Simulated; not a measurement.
# Response to strain in AlN

The reference is AlN in the zinc blende structure (space group F-43m, No. 216; a = 4.403 Å). Axes: x, y, z lie along the cube axes.

Strains are applied to the cell and any free atomic positions relax.

All numbers come from PBE/PAW, no spin-orbit coupling.

Notes on the quantities. energy relative to the base: free energy F.

```json
[
 {"uniaxial strain ε_zz (%)": "-3", "energy relative to the base (meV/atom)": "8.5"},
 {"uniaxial strain ε_zz (%)": "-2.5", "energy relative to the base (meV/atom)": "5.9"},
 {"uniaxial strain ε_zz (%)": "-2", "energy relative to the base (meV/atom)": "3.8"},
 {"uniaxial strain ε_zz (%)": "-1.5", "energy relative to the base (meV/atom)": "?"},
 {"uniaxial strain ε_zz (%)": "-1", "energy relative to the base (meV/atom)": "0.9"},
 {"uniaxial strain ε_zz (%)": "-0.5", "energy relative to the base (meV/atom)": "0.2"},
 {"uniaxial strain ε_zz (%)": "0", "energy relative to the base (meV/atom)": "0.0"}
]
```

Problem. Fit ΔE = Aε² + Bε³ (ε in %) to the rows shown and predict the withheld row.

Solution. Least squares on the printed values gives A = 0.940 and B = -0.0018 meV/atom (largest residual 0.0 meV/atom); this predicts 2.1 meV/atom, and the run gives 2.1 meV/atom, in agreement.

Stability against distortions was not tested. This is not the structure that AlN has at room temperature and ambient pressure.
